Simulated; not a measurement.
Cubic perovskite CsHgCl3 was calculated with HSE06 (plane waves, PAW).

Settings: plane-wave cutoff 460 eV, 6×6×6 k mesh, Fermi–Dirac smearing 0.05 eV, scalar-relativistic PAW data made under PBE.

The volume scan:

| V (Å³/atom) | E − E_lowest (meV/atom) |
|---|---|
| 28.929 | 8.94 |
| 29.690 | 2.24 |
| 30.451 | 0.00 |
| 30.814 | 0.31 |
| 31.212 | 1.59 |
| 31.974 | 6.46 |

Question: Fit the third-order Birch–Murnaghan equation and give B0 and B′.

Answer: V0 = 30.497 Å³/atom, B0 = 31.9 GPa, B′ = 5.1 (fit to the energies at full precision).

Measured, for comparison: equilibrium volume per atom 31.67 Å³/atom (temperature not stated, no zero-point or thermal correction; as tabulated in Moreira and Dias (2007), arXiv:cond-mat/0703451). Computed less measured: equilibrium volume per atom -3.7 %.

Note: the relaxation could not lower the start's symmetry, so the cell can be a saddle point above a distorted one.

Spin–orbit coupling is not included; it can shift volumes and moduli of such heavy elements.
